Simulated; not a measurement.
AlSb under load (space group R3m), r2SCAN with spin-orbit coupling, rigid bands run with an electronic-structure code. Condition of this run: uniaxial stress along [111] of 1 GPa (compression positive) (the target of the relaxation). Band gap 1.24 eV, N_c = 4.41e19 cm⁻³ and N_v = 5.49e18 cm⁻³ at 300 K, conductivity masses of 0.354 mₑ (electrons) and 0.339 mₑ (holes). Take k_BT = 0.02585 eV.

### Question
What built-in voltage has an abrupt junction with N_A = 1e16 and N_D = 1e17 cm⁻³, all dopants ionised?

### Answer
V_bi = E_g/e − (k_BT/e) ln(N_c N_v/(N_A N_D)) = 1.24 − 0.02585 × 12.40 = 0.92 V, for the computed gap.

### Question
A film of it is 8 nm thick. Estimate the confinement energies in an infinite well.

### Answer
ħ²π²/(2m t²) = 0.376 eV·nm²/(m/mₑ × t²) gives 16.6 meV for electrons and 17.3 meV for holes, so the gap would widen to about 1.27 eV. Finite barriers and nonparabolic bands lower this, and with several valleys or bands the heaviest mass along the normal sets the lowest level, not this average.

### Question
Find the intrinsic carrier density and the intrinsic Fermi level.

### Answer
n_i = √(N_c N_v) exp(−E_g/2k_BT) = 1.56e19 × exp(−23.98) = 6.0e8 cm⁻³. The level lies (k_BT/2) ln(N_v/N_c) = -27 meV from mid-gap (positive towards the conduction band). Each 0.1 eV added to the gap lowers n_i by a factor of 6.9.

Rigid bands with the computed gap; masses take one relaxation time for all states.
